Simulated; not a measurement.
CsGeI3, alloy series

Start from CsGeI$_{3}$ (space group R3m, No. 160; a = 8.446 Å, c = 10.847 Å (hexagonal axes)).

The other end (x = 1) is NaGeI3 (space group R3m, No. 160; a hypothetical phase, not in the database extracts checked; layered): 46.18 Å³/atom, gap 1.35 eV; this end may not be an ambient phase.

Na replaces a fraction x of Cs; each row is one arrangement (x, atoms in the cell, starting space group or random), fully relaxed.

Computed with an electronic-structure code, r2SCAN, PAW, cutoff 500 eV, no spin-orbit coupling, earlier PAW set.

Notes on the quantities. gap character: in this cell's own zone, which can be folded; bowing parameter b of this ordering: Eg = [1−x] Eg[0] + x Eg[1] − b x [1−x]; mixing energy: against an end that may be hypothetical.

```json
[
 {"case": "base", "gap character": "–", "bowing parameter b of this ordering": "–", "volume per atom": "44.67 Å³", "mixing energy": "–"},
 {"case": "x(Na) = 0.5, 10 atoms, Cm", "gap character": "direct at Y₂", "bowing parameter b of this ordering": "-0.1 eV", "volume per atom": "45.43 Å³", "mixing energy": "+3 meV/atom"},
 {"case": "x(Na) = 0.5, 10 atoms, Pm", "gap character": "direct at Y₂", "bowing parameter b of this ordering": "-0.3 eV", "volume per atom": "46.17 Å³", "mixing energy": "-11 meV/atom"},
 {"case": "x(Na) = 0.5, 10 atoms, R3m", "gap character": "direct at Γ", "bowing parameter b of this ordering": "0.2 eV", "volume per atom": "45.07 Å³", "mixing energy": "+3 meV/atom"}
]
```

Each cell is one ordered arrangement of few atoms, which overstates ordering effects compared with a random alloy. With I present, leaving out spin-orbit coupling can change the band edges. Whether these cells are dynamically stable was not tested. The base started in Cm and relaxed to R3m at this level. k-point labels follow each cell's own Brillouin zone.
